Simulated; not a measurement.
## A computed series for PtS2: response to strain

Start from PtS2 in the CdI2 type structure (space group P-3m1, No. 164; a = 3.560 Å, c = 4.382 Å; relaxed with 0.1 eV smearing). At this level the layers are drawn much closer together than in real PtS2, whose c is clearly longer, and the bands overlap, so the series describes this collapsed cell and not the weakly bound layered crystal.

Strains are applied to the cell and any free atomic positions relax.

Level of theory: PBEsol-D3(BJ), without spin-orbit coupling.

Notes on the quantities. energy relative to the base: free energy F.

```json
[
 {"isotropic strain (%)": "-2.43", "energy relative to the base (meV/atom)": "31.0"},
 {"isotropic strain (%)": "-1.66", "energy relative to the base (meV/atom)": "14.1"},
 {"isotropic strain (%)": "0", "energy relative to the base (meV/atom)": "0.0"},
 {"isotropic strain (%)": "4.66", "energy relative to the base (meV/atom)": "?"},
 {"isotropic strain (%)": "5.88", "energy relative to the base (meV/atom)": "132.8"}
]
```

Task: Fit ΔE = Aε² + Bε³ (ε in %) to the rows shown and predict the withheld row.

Result: Least squares on the printed values gives A = 4.84 and B = -0.17 meV/atom (largest residual 0.0 meV/atom); this predicts 87.9 meV/atom, and the run gives 87.4 meV/atom, 0.5 lower.

Whether these cells are dynamically stable was not tested. All final runs are without spin polarisation.
